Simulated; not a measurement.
AlAs (zinc blende type) under epitaxial strain on (001)

In-plane vectors held, the normal and the atoms relaxed at PBE; strains carry about 0.1 % of mesh error. Materials are held in the type named, stable or not.

Methods: PBE (plane waves to 420 eV, PAW); PBE with spin-orbit coupling (plane waves to 420 eV, PAW); HSE06 (plane waves to 420 eV, PAW); HSE06 with spin-orbit coupling (plane waves to 420 eV, PAW). Geometries and values that name no level are of the first. Values not marked SOC have no spin–orbit coupling; PBE gaps are too small against experiment. HSE06 ran on meshes of its own (5×5×4, 4×4×3); its edges and gaps are taken over the mesh and over extra points off it, mostly where PBE has its edges.

```csv
in-plane lattice of,strain a1 (%),strain a2 (%),strain along the normal (%),PBE gap (eV),HSE06 gap (eV),HSE06+SOC gap (eV)
GaP,-3.87,-3.87,+3.51,1.18,1.80,–
AlP,-3.84,-3.84,+3.46,1.18,1.80,–
AlAs -3 %,-2.99,-2.99,+2.71,1.26,1.88,1.78
Ge -2 %,-1.35,-1.35,[?],1.40,2.03,1.93
GaAs,+0.33,+0.33,-0.33,1.47,2.10,–
Ge,+0.66,+0.66,-0.64,1.43,2.06,1.98
AlAs +1 %,+1.01,+1.01,-0.97,1.40,2.02,1.95
AlAs +2 %,+2.01,+2.01,-1.93,1.30,1.92,1.86
AlAs +3 %,+3.01,+3.01,-2.94,1.21,1.82,1.77
InP,+4.05,+4.05,[?],[?],1.72,1.68
InAs -2 %,+5.91,+5.91,-5.98,0.96,1.57,1.54
InAs -1 %,+6.99,+6.99,[?],[?],1.49,1.46
InAs,+8.07,+8.07,-8.38,0.68,1.36,1.39
InAs +1 %,+9.15,+9.15,-9.63,0.54,1.19,1.25
```

### Question
Some entries are withheld; supply them.

### Answer

- InP, PBE gap (eV): 1.12
- InP, strain along the normal (%): -4.01
- Ge -2 %, strain along the normal (%): +1.23
- InAs -1 %, PBE gap (eV): 0.82
- InAs -1 %, strain along the normal (%): -7.16
